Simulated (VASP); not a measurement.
PbO2: transverse stress against strain

PbO2 (rutile, P4_2/mnm, 14.796 Å³/atom and stress up to 0.22 GPa in the relaxed cell, c along z) under a strain ε along c (axis z), the other axes held. PBE in VASP (plane waves, PAW), 600 eV, 10×10×14 Γ-centred mesh, Gaussian smearing 0.05 eV; ions are relaxed, or left where forces stay under 0.02 eV/Å, within the symmetry of each cell. Against the start cell, which lies near the measured one, the relaxed cell differs by 6.4 % in volume and 1.9 % in c; the values below rest on it. Stress is positive for a compressed cell.

Here s stands for strain and y for stress xx.

| strain (%) | stress xx (GPa) |
|---|---|
| -3.00 | ? |
| -1.50 | 1.80 |
| -1.00 | 1.26 |
| 0.00 | 0.22 |
| 0.50 | -0.27 |
| 1.00 | -0.76 |
| 1.50 | -1.24 |

Q: Fit y against s with a straight line, and predict the withheld value at s = -3.00.

A: Means: s 0.083333, y 0.168. About the means, the sum of products is -6.7992 and the sum of squares of s is 6.7083; the slope is their ratio. Least squares gives y = 0.253 - 1.0135·s. Residuals (row less fit): 0.027, -0.007, -0.033, -0.016, 0.001, 0.027; standard error 0.027 (degrees of freedom: 4). The slope gives the elastic constant C13 = about 100 GPa. At the withheld row, y = 0.253 - 1.0135 × (-3.0) = 3.294 GPa. The calculation gives 3.51 GPa, 0.216 GPa above the prediction (4.5 % of the range of y in the table). The row lies outside the fitted rows, so this is an extrapolation. From the scatter of the fitted rows alone, a prediction at this place has a standard error of 0.043 GPa, so the miss is 5.0 times that.

A polynomial of degree 2 through the 11 other runs of the series gives 3.50 there, so most of the miss is curvature that the fit leaves out. In a metal these values are sensitive to mesh and smearing; energies are taken to zero smearing, stresses follow the free energy. Spin-orbit coupling is left out, which can shift these values for the heavy elements here. Rows are the converged runs of the series near zero and its far end, less any whose ions stayed unrelaxed beside relaxed ones; series whose fitted rows scatter by over a few per cent of the range, as at a crossing or softening among them, aren't shown in this form. Most that stay on the fit to the last digits aren't either.
